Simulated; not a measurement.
# How the smallest direct gap on the k points sampled of SrTiO3 (I4/mcm, No. 140; start COD 2310687) moves with the method

No measured value is used here.

| level (code) | value (eV) |
|---|---|
| PBE | 1.91 |
| PBEsol | 1.85 |
| r²SCAN | ___ |
| HSE06 | 3.36 |
| PBE0 | 4.11 |
| r²SCAN0 | ___ |

Task: Some entries are withheld; supply them.

Result: 
- r²SCAN, value (eV): 2.29
- r²SCAN0, value (eV): 4.42

Computed values are for a static lattice. Levels without +SOC have no spin–orbit coupling; where heavier elements are present it shifts gaps, mostly down, and can invert bands.  Values are at the measured cell. Cutoffs and k meshes differ between the levels. The program's density-functional and Hartree–Fock values are scalar-relativistic unless marked +SOC, with PAW data made under PBE.
